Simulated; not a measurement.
```yaml
crystal:
  lattice:
    - [0.29418, -5.30764, -5.07153]
    - [0.09837, 5.43376, -5.20815]
    - [5.99360, -0.17653, 4.89786]
  atoms:
    - { symbol: Al, position: [0.67692, 0.35029, 0.47440] }
    - { symbol: Sc, position: [0.32075, 0.49874, 0.26113] }
    - { symbol: B, position: [0.79024, 0.96629, 0.21313] }
    - { symbol: B, position: [0.40863, 0.96176, 0.97212] }
    - { symbol: B, position: [0.60465, 0.76564, 0.76027] }
    - { symbol: Sc, position: [0.08037, 0.21029, 0.73101] }
    - { symbol: B, position: [0.26081, 0.79798, 0.62556] }
    - { symbol: Al, position: [0.86913, 0.60332, 0.98249] }
    - { symbol: Sc, position: [0.20158, 0.08158, 0.32212] }
    - { symbol: Sc, position: [0.78762, 0.20523, 0.03200] }
    - { symbol: B, position: [0.29832, 0.69218, 0.05955] }
    - { symbol: Sc, position: [0.01173, 0.82339, 0.78769] }
    - { symbol: B, position: [0.15194, 0.43248, 0.49776] }
    - { symbol: Sc, position: [0.62670, 0.95974, 0.48684] }
    - { symbol: B, position: [0.57943, 0.49308, 0.12667] }
    - { symbol: B, position: [0.47542, 0.34060, 0.72083] }
    - { symbol: N, position: [0.51712, 0.21606, 0.54261] }
    - { symbol: N, position: [0.09896, 0.30877, 0.26677] }
    - { symbol: N, position: [0.49555, 0.66998, 0.17771] }
    - { symbol: N, position: [0.29476, 0.89454, 0.06638] }
    - { symbol: N, position: [0.26469, 0.36193, 0.65218] }
    - { symbol: N, position: [0.86668, 0.05609, 0.78087] }
    - { symbol: N, position: [0.10615, 0.63095, 0.56781] }
    - { symbol: N, position: [0.64279, 0.42213, 0.94845] }
    - { symbol: N, position: [0.58013, 0.37398, 0.22912] }
    - { symbol: N, position: [0.11693, 0.53145, 0.98875] }
    - { symbol: N, position: [0.61482, 0.91695, 0.98754] }
    - { symbol: N, position: [0.27647, 0.00548, 0.79848] }
    - { symbol: N, position: [0.43589, 0.76111, 0.57378] }
    - { symbol: N, position: [0.81525, 0.13806, 0.41905] }
    - { symbol: N, position: [0.94822, 0.86122, 0.21552] }
    - { symbol: N, position: [0.74135, 0.62873, 0.73141] }
```

Methods: PBE (plane waves to 420 eV, PAW); HSE06 (plane waves to 420 eV, PAW). Geometries and values that name no level are of the first. Spin–orbit coupling is left out; PBE gaps are too small against experiment. Its k-point mesh 4×4×4, Fermi–Dirac width 0.01 eV. HSE06 ran on meshes of its own (3×3×3); its edges and gaps are taken over the mesh and over extra points off it, mostly where PBE has its edges.

Give the composition and order of this alloy cell, and its volume, bond lengths and gap.

A 32-atom cell of (Al,Sc,B)N started in the wurtzite structure but relaxed out of its fourfold coordination (B binds fewer N atoms, Sc more), site fractions Al 0.125, Sc 0.375, B 0.500, short-range order -0.02 among the nearest mixed sites of the first mixed sublattice (0 is random, a negative value favours unlike neighbours), space group P1 at the end.
- volume per atom = 10.66 Å³
- N–Sc bonds (within 1.22 times the sum of covalent radii) = 2.192 Å on average, from 2.029 to 2.554 (30)
- B–N bonds (within 1.22 times the sum of covalent radii) = 1.486 Å on average, from 1.431 to 1.584 (24)
- Al–N bonds (within 1.22 times the sum of covalent radii) = 1.906 Å on average, from 1.827 to 2.013 (8)
- PBE gap over the mesh and the high-symmetry lines of the zone = 2.46 eV
- HSE06 gap (3×3×3 mesh) = 3.74 eV
